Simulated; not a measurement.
Functionals compared on H on the 1x1 (100) surface of rock-salt PbS (cut with top plane Pb + S), one in a 2x2 cell, started at the site 'bridge Pb-S (span 3.0 Å)', in the program (plane waves, PAW). The structure was relaxed with PBE; the other rows are single points on it, each with its references at the same level. Cutoff 420 eV (500 eV for r2SCAN). The points keep PBE's geometry, so the relaxation of a polaron and the settling of charge on one site are left out.

Host crystal: rock-salt PbS, with a band gap (PBE, scalar-relativistic without spin-orbit coupling).

Slab: 25 atoms, 5.8 Å thick at the start under the adsorbate (thin: gaps and levels are the slab's own); k 3x3x1, smearing 0.01 eV, dipole-corrected; 8 atoms held, the rest relaxed; start symmetry kept, larger cells not searched; spin-polarised, no spin-orbit, no U, no dispersion correction. The slab shows no gap over 0.04 eV on its mesh. The starting moment vanished. At the end it is bonded to S. In PBE it is, or lies within 0.03 eV of, the lowest of the starts that converged. These notes are the PBE run's. RPBE: The program's check for a lower electronic state was not made. r2SCAN: The program's check for a lower electronic state was not made. Adsorption energies are against ½ H2(g). A negative adsorption energy means that the adsorbate is more stable on the surface than in its reference.

| functional | adsorption energy (eV) | work function of the top face (eV) | rough cost of the single point |
|---|---|---|---|
| PBE | 0.73 | 2.95 | – |
| RPBE | 0.89 | 2.77 | about 6 core-minutes (a rough figure) |
| r2SCAN | 0.89 | 2.86 | around 10 core-minutes (rough) |

The program is a code for electronic structure.
